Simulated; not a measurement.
**PBE against r2SCAN: La, La → Hf**

Take double-hcp La (space group P6_3/mmc, No. 194; a = 3.7703 Å, c = 12.0810 Å) as the base.

(Cell as relaxed with PBE.)

Levels (PAW): PBE (420 eV, no SOC); r2SCAN (500 eV, no SOC).

Each level relaxes its own structure.

```csv
base,PBE,r2SCAN
volume per atom,37.18 Å³,37.33 Å³
lattice parameter a,3.770 Å,3.786 Å
band gap,zero,zero
```

Perturbation: every La is replaced by Hf, then cell and atoms are relaxed. The Hf crystal keeps the double-hcp stacking and is hypothetical: hafnium's own ground state is hcp.

| quantity | PBE | r2SCAN |
|---|---|---|
| volume per atom | 22.68 Å³ | 22.51 Å³ |
| band gap | zero | zero |

PBE's volume per atom lies 0.17 Å³ above r2SCAN's (0.8 %); the two agree on the band gap. Neither level is exact; r2SCAN is the comparison here, not a measurement.

No phonon test of stability was made. The final runs are not spin-polarised.
